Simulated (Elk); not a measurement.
Worked example: self-consistent single point of ZnS (zincblende with one atom moved off its site, R3m, 2 atoms in the cell) in Elk.

Method: PBE, all-electron FP-LAPW, Elk's shipped species files, APW+lo basis with extra local orbitals (Elk).

The change in words: lattice scaled by 0.98; ngridk: 4 4 4 → 6 6 6. Reference geometry:
```
CELL_PARAMETERS angstrom
      0.00000     2.71853     2.71853
      2.71853     0.00000     2.71853
      2.71853     2.71853     0.00000
ATOMIC_POSITIONS crystal
  Zn 0.00531 0.00531 0.00531
  S  0.25000 0.25000 0.25000
```

Reference input (self-consistent single point, DFT, PBE, all-electron FP-LAPW, Elk's shipped species files, APW+lo basis with extra local orbitals): xctype = 20; rgkmax = 7.5; swidth = 0.000734986 Ha; ngridk = 4 4 4; gmaxvr = 16 1/bohr; nxlo = 2; lorbcnd = true; rmtscf = 0.89; lmaxi = 3; maxscl = 100. This run's input differs from it in these lines:

```diff
@@ -34,5 +34,5 @@
 avec
-    0.0000000000    2.7185250000    2.7185250000
-    2.7185250000    0.0000000000    2.7185250000
-    2.7185250000    2.7185250000    0.0000000000
+    0.0000000000    2.6641540000    2.6641540000
+    2.6641540000    0.0000000000    2.6641540000
+    2.6641540000    2.6641540000    0.0000000000
 
@@ -48,3 +48,3 @@
 ngridk
-  4 4 4
+  6 6 6
```

Log, with long lists cut:

```
│ Self-consistent loop started │
│ Loop number : 1 │
 total energy                :     -2196.13680438
│ Loop number : 2 │
 total energy                :     -2196.25097187
RMS change in Kohn-Sham potential (target) :   0.3380369565     (  0.1000000000E-05)
Absolute change in total energy (target)   :   0.1141674941     (  0.1000000000E-03)
│ Loop number : 3 │
 total energy                :     -2196.05653773
RMS change in Kohn-Sham potential (target) :   0.3306478083     (  0.1000000000E-05)
Absolute change in total energy (target)   :   0.1658922708     (  0.1000000000E-03)
│ Loop number : 4 │
   [... lines left out ...]
Absolute change in total energy (target)   :   0.5481378380E-03 (  0.1000000000E-03)
│ Loop number : 13 │
 total energy                :     -2195.48083973
RMS change in Kohn-Sham potential (target) :   0.7488054326E-06 (  0.1000000000E-05)
Absolute change in total energy (target)   :   0.1876337074E-03 (  0.1000000000E-03)
│ Loop number : 14 │
 total energy                :     -2195.48081225
RMS change in Kohn-Sham potential (target) :   0.1777214819E-06 (  0.1000000000E-05)
Absolute change in total energy (target)   :   0.7438668354E-04 (  0.1000000000E-03)
Convergence targets achieved

│ Loop number : 15 │

Energies :
 Fermi                       :     0.173897208903
 total energy                :     -2195.48080791

Density of states at Fermi energy :   0.1364298453E-06
 (states/Hartree/unit cell)

Estimated indirect band gap :   0.8075384983E-01
 from k-point      1 to k-point      1
Estimated direct band gap   :   0.8075384983E-01
 at k-point      1

Charges :
 core                        :    22.00000000
 valence                     :    24.00000000
 interstitial                :    3.739580540
 muffin-tins (core leakage)
  species :    1 (Zn)
   atom    1                 :    28.45793216     (  0.3959258237E-03)
  species :    2 (S)
   atom    1                 :    13.80248730     (  0.3485220468E-03)
 total in muffin-tins        :    42.26041946
 total calculated charge     :    45.98935862
 total charge                :    46.00000000
 error                       :   0.1064137588E-01

│ Self-consistent loop stopped │
```

The run converged in 15 iterations. The count includes the last loop, which Elk runs after its targets are met. Against the reference run the free energy hardly moves (within 1 meV/atom) and the gap on the mesh goes from 1.918 to 2.197 eV. Lattice and k-mesh changed together, so the near-equal energies don't show that the compression costs nothing: that needs both lattices on the same converged mesh.

The starting cell has typed, rounded lattice constants, without a prior relaxation at this level. Its lattice was rescaled by up to half a per cent. One atom was moved a little off its site on purpose. For this run, on top of that: lattice scaled by 0.98. Values depend on the basis (sphere radii, cutoffs, local orbitals), which need not be converged.
